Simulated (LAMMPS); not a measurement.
MD from the crystal across the composition of ZrO2 (fluorite) with a share x of Zr sites La and one O vacancy for every two La; all at 1000 K and zero pressure.

Model: classical MD, Buckingham potential of Lewis and Catlow, J. Phys. C 18, 1149 (1985), first set, used with rigid ions (no shells), PPPM sums, short-range terms cut at 10 Å, modified for these runs by an r^-4 repulsive force inside the short-range force's maximum; code LAMMPS.

```
x                       volume                                                                     state                   enthalpy  T (K)
----  ------------------------  ------------------------------------------------------------------------  -------------------------  -----
0.08  11.7030 ± 0.0004 Å³/atom                                      crystal; no diffusion seen in 100 ps  -35.8962 ± 0.0002 eV/atom   1000
0.16    12.191 ± 0.002 Å³/atom  crystal with O moved off the starting sites; no diffusion seen in 100 ps  -35.0819 ± 0.0006 eV/atom   1000
0.3     13.105 ± 0.002 Å³/atom                      slow or partial motion within 100 ps, no clear phase    -33.595 ± 0.001 eV/atom   1000
```

Caution: the potential ionic pair potential lewis1985a is fitted to static crystal properties with a polarisable anion, which is rigid here.

Caution: the random arrangement on this lattice is imposed, and need not be a phase that exists in equilibrium.

Caution (rows 0.08; 0.16): a run this short can hold a crystal over, or a liquid under, the potential's own melting point, which these runs don't give.

Caution (row 0.3): enthalpy drifts during the constant-pressure average: a transition or slow ageing; fluctuation values are void.

States go by the mean squared displacement: a species diffuses where it passes 1.5 Å², still rises and gives D over 1e-6 cm²/s; a crystal has left its structure where atoms lie 0.35 Å off their sites on average or a cubic box changes its shape by 3 %, or the axial ratios of another lie 8 % off the starting cell's, which the potential's own relaxation can also do.

Enthalpies count from separated ions, not neutral atoms, and are per atom of cells that differ in composition.

The ± values are statistical; the model's systematic error is not in them.
